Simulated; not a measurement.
MgO2H2 (P-3m1, No. 164), treated with LDA (plane waves, PAW).

Settings: plane-wave cutoff 520 eV, 12×12×8 k mesh (along the axes of the cell as run), Fermi–Dirac smearing 0.01 eV, scalar-relativistic PAW data made under PBE.

Energies at three volumes about the minimum:

```tsv
V (Å³/atom)	E − E_lowest (meV/atom)
7.241	0.67
7.388	0.00
7.536	0.60
```

Question: Fit a parabola by hand: where is the minimum, and what is the bulk modulus?

Answer: Slopes: (0.00 − 0.67)/(7.388 − 7.241) = -4.558 and (0.60 − 0.00)/(7.536 − 7.388) = 4.054 meV/Å³. Curvature E″ = 2 × (4.054 − (-4.558))/(7.536 − 7.241) = 58.386 meV/Å⁶. From the middle of the first interval, the slope vanishes at V0 = 7.3145 − (-4.558)/58.386 = 7.393 Å³/atom. B = V0 E″ = 7.393 × 58.386 meV/Å³ × 0.1602 GPa per meV/Å³ = 69.2 GPa. The full Birch–Murnaghan fit to all volumes gives V0 = 7.388 Å³/atom and B0 = 68.8 GPa.

Shape and atoms are relaxed at each volume.

Note: the volume lies 9 % below that of the published cell; the bulk modulus comes from volumes at which shape and atoms were relaxed.
